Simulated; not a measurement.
All values below come from PBE (plane waves to 420 eV, PAW).

Plane-averaged electrostatic potential energy along the normal, in eV from the highest filled level, for the (115) surface of germanium, from a spin-polarised start, 2 pairs of surface atoms bonded, Cl on both atoms of one pair (paired Ge at depth 1.1 Å) alone (bottom of the slab: built like the top, H on every dangling bond, free):

```tsv
z (Å)	V (eV)
4.13	4.78
4.42	4.78
4.72	4.78
5.01	4.78
5.31	4.78
5.60	4.78
5.90	4.78
6.19	4.78
6.49	4.78
6.78	4.77
7.08	4.76
7.38	4.73
7.67	4.64
7.96	4.43
8.26	3.94
8.55	3.77
8.85	3.30
9.14	1.68
9.44	0.31
9.73	-0.48
10.03	-1.49
10.32	-2.45
10.62	-2.89
10.91	-3.38
11.21	-3.67
11.50	-3.56
11.80	-3.29
12.09	-3.28
12.39	-3.14
12.68	-2.94
12.98	-2.98
13.27	-3.14
13.57	-3.08
13.86	-2.99
14.16	-3.06
14.46	-3.16
14.75	-3.04
15.04	-2.95
15.34	-3.08
15.63	-3.13
15.93	-3.00
16.22	-3.02
16.52	-3.14
16.81	-3.08
17.11	-2.84
17.40	-2.73
17.70	-2.92
17.99	-3.20
18.29	-3.69
18.58	-4.30
18.88	-4.15
19.18	-3.38
19.47	-2.44
19.77	-1.47
20.06	-0.45
20.36	0.10
20.65	0.25
20.95	0.68
21.24	1.56
21.54	2.93
21.83	4.29
22.12	4.99
22.42	5.24
22.71	5.34
23.01	5.38
23.30	5.39
23.60	5.40
23.89	5.40
24.19	5.40
24.48	5.40
24.78	5.40
25.07	5.40
25.37	5.40
```

Slab: 48 atoms, 13.3 Å thick at the start with caps and adatoms (thin: gaps and levels are the slab's own); k 4x3x1, smearing 0.025 eV, dipole-corrected; 8 atoms held, the rest relaxed; no symmetry held; spin-polarised from one start with parallel moments (other orders not tried), no spin-orbit, no U. The starting moment vanished. It is one candidate, not shown to be the stable structure of the face.

Task: The surface cell has an area of 86.20 Å². What dipole along the normal does the step between the two vacuum levels imply?

Result: the top vacuum level lies 0.62 eV above the bottom one; p = −ε₀ A ΔV (ε₀ = 0.005526 e/(V·Å)) gives -0.30 e·Å a cell.
